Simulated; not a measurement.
## MoSe2: element substitutions

Consider MoSe2 in the 2H-MoS2 type structure (space group P6_3/mmc, No. 194; layered, stacked along the Cartesian z axis).

```cif
data_Mo2Se4
_chemical_formula_sum 'Mo2 Se4'
_space_group_name_H-M_alt 'P63/mmc'
_space_group_IT_number 194
_space_group_name_Hall '-P 6c 2c'
_cell_length_a 3.22765
_cell_length_b 3.22765
_cell_length_c 12.34574
_cell_angle_alpha 90.000
_cell_angle_beta 90.000
_cell_angle_gamma 120.000
loop_
_atom_site_label
_atom_site_type_symbol
_atom_site_symmetry_multiplicity
_atom_site_Wyckoff_symbol
_atom_site_fract_x
_atom_site_fract_y
_atom_site_fract_z
_atom_site_occupancy
Mo1 Mo 2 c 0.33333 0.66667 0.25000 1
Se1 Se 4 f 0.66667 0.33333 0.11469 1
```

Each row replaces one element on all its sites; cell and atoms are relaxed.

Computed with PBEsol-D3(BJ), PAW, 420 eV (no spin-orbit coupling), earlier PAW set.

Task: Only one of these keeps a band gap. Which?
A) Se → Pt
B) Mo → Ru
C) Se → Te

Result: C, Se → Te. Computed: Se → Te: 0.33 eV; Se → Pt: zero; Mo → Ru: zero

Spin-orbit coupling, missing from the scalar runs, can matter with Te. Whether these cells are dynamically stable was not tested. As relaxed here, MoPt2 and RuSe2 are hypothetical phases, not in the database extracts checked. All final runs are without spin polarisation. MoPt2 changed shape or symmetry markedly on relaxing and may have left the parent's structure type. RuSe2 has a high density of states at the Fermi level and may be magnetic at this level.
